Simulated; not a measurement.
AlN under load (space group P6_3mc), PBE with spin-orbit coupling, rigid bands. Condition of this run: uniaxial stress along c of -4.5 GPa (compression positive) (the target of the relaxation). Band gap 4.18 eV, N_c = 4.34e18 cm⁻³ and N_v = 9.72e19 cm⁻³ at 300 K, conductivity masses along x (a = (3.11, 0.00, 0.00) Å; b = (-1.55, 2.69, 0.00) Å; c = (0.00, 0.00, 5.05) Å) of 0.314 mₑ (electrons) and 3.87 mₑ (holes). Take k_BT = 0.02585 eV.

Question: Find the intrinsic carrier density and the intrinsic Fermi level.

Answer: n_i = √(N_c N_v) exp(−E_g/2k_BT) = 2.05e19 × exp(−80.84) = 1.6e-16 cm⁻³. The level lies (k_BT/2) ln(N_v/N_c) = 40 meV from mid-gap (positive towards the conduction band). Each 0.1 eV added to the gap lowers n_i by a factor of 6.9.

Question: What thermal injection velocity √(2k_BT/πm) limits a ballistic channel along the direction named?

Answer: 9.60e6 cm/s for electrons and 2.73e6 cm/s for holes, a ratio of √(m_h/m_e) = 3.51, for dilute carriers.

Question: A film of it is 8 nm thick, with its normal along the direction named. Estimate the confinement energies in an infinite well.

Answer: ħ²π²/(2m t²) = 0.376 eV·nm²/(m/mₑ × t²) gives 18.7 meV for electrons and 1.52 meV for holes, so the gap would widen to about 4.20 eV. Finite barriers and nonparabolic bands lower this, and with several valleys or bands the heaviest mass along the normal sets the lowest level, not this average.

Rigid bands with the computed gap; masses take one relaxation time for all states. Geometry: cell and atoms relaxed with PBEsol.
